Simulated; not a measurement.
Cell and atoms of liquid or glassy (it is in mid-quench) carbon (C₁₀₀): The frame is taken from the quench, at a set temperature of 2025 K (mean kinetic temperature of the ramp that ends there 2472 K), run with the CHGNet potential and a short-range wall. The volume is set by the preparation, not predicted. It is a model cell: composition and starting density were chosen by hand, and all elements were melted together. Levels lie close to the Fermi energy in this frame, and no moments were tried. The stretch lasted under a few ps.

```
C
1.0
    9.53737     0.00000     0.00000
    0.00000     9.53737     0.00000
    0.00000     0.00000     9.53737
C
100
Direct
  0.53397   0.35271   0.43040
  0.86016   0.15865   0.74695
  0.51261   0.33506   0.00693
  0.39706   0.52007   0.26483
  0.52155   0.98703   0.20236
  0.13201   0.46407   0.33249
  0.42297   0.72906   0.64989
  0.84881   0.87261   0.82685
  0.13732   0.25457   0.93716
  0.80481   0.92199   0.58014
  0.96728   0.06018   0.50016
  0.92205   0.94003   0.17410
  0.90731   0.84022   0.69405
  0.00377   0.48834   0.25715
  0.73479   0.87913   0.47395
  0.25650   0.18263   0.53682
  0.17608   0.65089   0.73079
  0.27950   0.68846   0.47677
  0.73524   0.10203   0.20511
  0.25434   0.56042   0.30223
  0.70388   0.27473   0.60023
  0.01799   0.45654   0.84092
  0.69931   0.77859   0.00371
  0.07984   0.98626   0.56146
  0.67636   0.23859   0.19437
  0.94522   0.61667   0.08628
  0.17541   0.08468   0.16831
  0.74857   0.39494   0.20054
  0.31487   0.82994   0.07623
  0.98753   0.94319   0.03970
  0.36769   0.30599   0.76676
  0.27668   0.24246   0.99650
  0.79436   0.45698   0.78277
  0.54341   0.24099   0.12713
  0.46493   0.85999   0.26370
  0.63130   0.64421   0.24291
  0.88300   0.44578   0.89204
  0.92166   0.11582   0.86813
  0.55585   0.47853   0.04267
  0.23327   0.37009   0.71961
  0.71497   0.13641   0.54094
  0.18986   0.99349   0.43545
  0.90008   0.37468   0.25738
  0.88864   0.11387   0.21631
  0.55308   0.71103   0.01303
  0.69896   0.52992   0.57544
  0.30943   0.15416   0.12331
  0.30669   0.08934   0.46232
  0.14351   0.98437   0.28129
  0.71383   0.47317   0.09316
  0.09243   0.58387   0.85618
  0.02692   0.18906   0.97552
  0.10651   0.74072   0.22144
  0.25278   0.73067   0.31499
  0.37474   0.16030   0.33742
  0.28269   0.73872   0.72725
  0.57668   0.94941   0.47915
  0.72757   0.60060   0.45268
  0.72722   0.56022   0.71460
  0.05379   0.68272   0.96359
  0.18649   0.44495   0.58175
  0.36323   0.79457   0.95310
  0.11647   0.36040   0.80276
  0.29089   0.84226   0.81969
  0.66359   0.98518   0.15867
  0.89559   0.96920   0.91767
  0.07019   0.08180   0.07134
  0.73985   0.78278   0.86825
  0.51805   0.70950   0.77450
  0.35106   0.80447   0.22457
  0.00747   0.62965   0.20999
  0.47249   0.85869   0.41686
  0.04508   0.88973   0.67107
  0.84805   0.53455   0.01650
  0.57936   0.10288   0.47513
  0.73161   0.86644   0.13276
  0.63732   0.56156   0.34746
  0.13570   0.37225   0.46285
  0.50975   0.59502   0.14059
  0.76795   0.74659   0.39807
  0.12244   0.23636   0.46516
  0.70403   0.77275   0.25731
  0.93609   0.22886   0.29836
  0.40003   0.74977   0.51122
  0.49423   0.21108   0.41722
  0.39015   0.29984   0.91558
  0.09019   0.83339   0.96767
  0.62956   0.39919   0.54024
  0.78922   0.29739   0.71945
  0.31877   0.24076   0.65714
  0.49484   0.76946   0.89629
  0.83959   0.06299   0.58997
  0.19462   0.58830   0.57667
  0.18363   0.79035   0.07862
  0.68077   0.70460   0.77024
  0.00719   0.16674   0.41829
  0.44564   0.13386   0.18460
  0.51747   0.48085   0.34648
  0.03152   0.88367   0.26836
  0.13459   0.87936   0.81613
```

Computed with PBE-D3(BJ), scalar-relativistic without spin-orbit coupling (plane waves to 420 eV, PAW). Sampling: one k-point at (1/4, 1/4, 1/4); Fermi-Dirac width 0.1 eV; no spin polarisation. One k-point is coarse where levels lie close to the Fermi energy, as here: forces can move by some tenths of an eV/Å on a denser mesh.

Task: What static pressure (without the ions' kinetic part) does the frame have on this sampling and cutoff?

Result: 8.83 GPa

Task: Which atoms bear the largest forces, and how large is the r.m.s. force component?

Result: C48 (15.34 eV/Å along [0.11, -0.65, -0.75]), C16 (13.36 eV/Å along [-0.33, 0.59, 0.74]), C28 (9.70 eV/Å along [0.47, -0.86, 0.22]), C62 (9.43 eV/Å along [0.10, 0.51, -0.86]), C69 (9.22 eV/Å along [0.43, 0.14, -0.89]), C36 (8.98 eV/Å along [-0.17, 0.49, -0.85]), C95 (8.74 eV/Å along [-0.43, -0.70, -0.57]), C9 (8.03 eV/Å along [0.58, 0.64, -0.51]). The r.m.s. component is 3.18 eV/Å.
